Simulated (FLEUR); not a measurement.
**How far to go with the basis cutoff: Zr (P-3m1, 2 atoms in the cell)**

```
Zr
1.0
    1.62308    -2.81125     0.00000
    1.62308     2.81125     0.00000
    0.00000     0.00000     5.17575
Zr
2
Direct
  0.33333   0.66667   0.25966
  0.66667   0.33333   0.75000
```

Method: FLEUR with PBE, all-electron FLAPW (FLEUR), scalar-relativistic valence.

Base settings: Kmax = 3.8 1/bohr; GmaxXC = 15.2 1/bohr; xcFunctional = pbe; jspins = 1; l_soc = F; mode = hist; fermiSmearingEnergy = 0.00367493 Htr; mesh (inpgen div1-3) = 4 4 3; inpgen gamma flag = true; Gmax = 15.2 1/bohr.

Moved along: Gmax, GmaxXC.

The second cell is the first with its lattice scaled by 0.98.

The mesh stays at the base's, so the ladder's end is converged at best in this setting alone.

Only quantities that move along the ladder and can be compared are tabulated.

The starting cell has typed, rounded lattice constants, without a prior relaxation at this level. Its lattice was rescaled by up to half a per cent. One atom was moved a little off its site on purpose. Values depend on the basis (sphere radii, cutoffs, local orbitals), which need not be converged.

Steps (Kmax): 2.25 1/bohr; 2.4 1/bohr; 2.55 1/bohr; 2.69 1/bohr; 2.82 1/bohr; 2.94 1/bohr; 3.18 1/bohr; 3.4 1/bohr; 3.6 1/bohr; 3.8 1/bohr; 3.99 1/bohr; 4.16 1/bohr; 4.42 1/bohr; 4.65 1/bohr; 5.03 1/bohr.

Problem. What is the coarsest Kmax that holds the free energy within 5 meV/atom of the last step, with all finer ones?

Solution. 3.6 1/bohr; the step before is off by 8.8 meV/atom.

Problem. What is the coarsest Kmax that holds the energy of the compressed cell less the first within 2 meV/atom of the last step, with all finer ones?

Solution. 3.18 1/bohr; the step before is off by 3.0 meV/atom.

Problem. What is the coarsest Kmax that holds the forces within 0.005 eV/Å of the last step, with all finer ones?

Solution. 2.94 1/bohr; the step before is off by 0.007 eV/Å.

```tsv
Kmax	free energy less the last step's (meV/atom)	energy of the compressed cell less the first (meV/atom)	largest difference of a force vector from the last step's (eV/Å)
2.25 1/bohr	1167.00	182.39	0.114
2.4 1/bohr	593.21	67.45	0.075
2.55 1/bohr	307.22	19.44	0.041
2.69 1/bohr	155.50	38.98	0.011
2.82 1/bohr	105.56	19.18	0.007
2.94 1/bohr	60.06	24.63	0.001
3.18 1/bohr	22.55	27.11	0.000
3.4 1/bohr	8.78	28.18	0.001
3.6 1/bohr	4.08	28.08	0.001
3.8 1/bohr	2.27	27.96	0.001
3.99 1/bohr	1.34	27.97	0.001
4.16 1/bohr	0.86	27.89	0.001
4.42 1/bohr	0.45	27.78	0.000
4.65 1/bohr	0.23	27.73	0.000
5.03 1/bohr	0.00	27.64	0.000
```
